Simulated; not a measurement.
Consider CdGeAs₂ in the chalcopyrite structure (space group I-42d, No. 122; a = 6.0477 Å, c = 11.4884 Å). Axes: x, y, z lie along a, b, c of the conventional cell.

Computed with DFT with PBE, PAW potentials and a 420 eV plane-wave cutoff, scalar-relativistic without spin-orbit coupling.

Base values:

The shortest interatomic distance is 248.4 pm.

Perturbation: the cell is stretched by 2.25 % along x with no lateral relaxation, atoms relaxed at fixed cell.

### Question
Predict the new energy relative to the base.

### Answer
The energy goes up by 3.2 meV/atom.

### Question
Estimate the effect on the largest internal atomic displacement.

### Answer
The largest internal atomic displacement amounts to 0.012 Å.

### Question
Estimate the effect on the stress.

### Answer
The stress (xx, yy, zz, yz, xz, xy; compression positive) comes out as (-1.73, -0.83, -0.85, 0.00, 0.00, 0.00) GPa.

### Question
Estimate the effect on the shortest interatomic distance.

### Answer
The shortest interatomic distance grows by 1.3 pm to 249.7 pm.

The cells carry an imposed strain or load. Whether these cells are dynamically stable was not tested.
